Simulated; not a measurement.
**MoSi2: response to strain**

Take MoSi2 (space group P6_222, No. 180; a = 4.613 Å, c = 6.609 Å; a cell from a computed database, its experimental status unchecked) as the base. Axes: x lies along a and z along c of the hexagonal cell.

Strains are applied to the cell and any free atomic positions relax; under stress the whole cell relaxes.

Level of theory: PBE (plane waves to 420 eV, PAW, without spin-orbit coupling), earlier PAW set.

Notes on the quantities. energy relative to the base: free energy F.

```json
[
 {"variant": "base", "smallest direct gap": "0.52 eV", "band gap": "0.06 eV", "energy relative to the base": "0 meV/atom", "gap character": "indirect, L → M", "volume per atom": "13.54 Å³"},
 {"variant": "isotropic strain −4.51 %", "smallest direct gap": "–", "band gap": "zero", "energy relative to the base": "+188 meV/atom", "gap character": "–", "volume per atom": "11.79 Å³"},
 {"variant": "isotropic strain +1.19 %", "smallest direct gap": "0.49 eV", "band gap": "0.07 eV", "energy relative to the base": "+11 meV/atom", "gap character": "indirect, L → M", "volume per atom": "14.02 Å³"},
 {"variant": "uniaxial strain ε_yy = −1.26 %", "smallest direct gap": "0.54 eV", "band gap": "0.06 eV", "energy relative to the base": "+2.8 meV/atom", "gap character": "indirect, R → Y", "volume per atom": "13.37 Å³"},
 {"variant": "uniaxial stress, 5 GPa compression along z", "smallest direct gap": "–", "band gap": "zero", "energy relative to the base": "+2.8 meV/atom", "gap character": "–", "volume per atom": "13.45 Å³"},
 {"variant": "uniaxial stress, 1 GPa tension along z", "smallest direct gap": "0.53 eV", "band gap": "0.06 eV", "energy relative to the base": "+0.1 meV/atom", "gap character": "indirect, L → M", "volume per atom": "13.55 Å³"},
 {"variant": "uniaxial stress, 1 GPa compression along z", "smallest direct gap": "0.51 eV", "band gap": "0.05 eV", "energy relative to the base": "+0.1 meV/atom", "gap character": "indirect, L → M", "volume per atom": "13.52 Å³"},
 {"variant": "uniaxial stress, 1 GPa tension along x", "smallest direct gap": "0.51 eV", "band gap": "0.06 eV", "energy relative to the base": "+0.1 meV/atom", "gap character": "indirect, R → Y", "volume per atom": "13.56 Å³"},
 {"variant": "tensor shear ε_xy = −0.40 %", "smallest direct gap": "0.50 eV", "band gap": "0.05 eV", "energy relative to the base": "+0.4 meV/atom", "gap character": "indirect, D → Y₂", "volume per atom": "13.54 Å³"}
]
```

A case with no gap was solved on a k-mesh chosen for an insulator, which is coarse for it. Beyond what the load breaks, stability against distortions was not tested. The final runs are not spin-polarised. Gaps under 0.05 eV, about the width of the smearing, are given as zero. The zero or small gap of MoSi2 can change with the level of theory. Labels are those of the standard path for the cell's own space group.

The program is a code for electronic structure.
